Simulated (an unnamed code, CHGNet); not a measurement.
## C axis length of NiTe2 (P-3m1, No. 164, 3 atoms in the cell; start mp-2578) at several levels of theory

No measured value is used here.

```
level (code)           value (Å)
---------------------  ---------
CHGNet 0.3.0               5.234
LDA (unnamed code)               5.096
PBE (unnamed code)               5.322
PBEsol (unnamed code)            5.139
PBE-D3(BJ) (unnamed code)        5.108
r²SCAN (unnamed code)            5.418
r²SCAN+rVV10 (unnamed code)      5.278
```

The crystal itself was run without spin with LDA, PBE, PBEsol, PBE-D3(BJ), r²SCAN, r²SCAN+rVV10; a magnetic state was not tried in these runs. CHGNet 0.3.0, LDA, PBE, PBEsol, PBE-D3(BJ), r²SCAN, r²SCAN+rVV10: the relaxation could not lower the start's symmetry, so the cell can be a saddle point above a distorted one. Cutoffs differ between the levels. The unnamed code's density-functional and Hartree–Fock values are scalar-relativistic unless marked +SOC, with PAW data made under PBE.

Machine-learned potentials (CHGNet 0.3.0) are trained on DFT data: a solid inside that data is no test of them.

A start named mp-… is a Materials Project structure, which need not be a measured phase.

The unnamed code is a quantum-chemistry and plane-wave program.
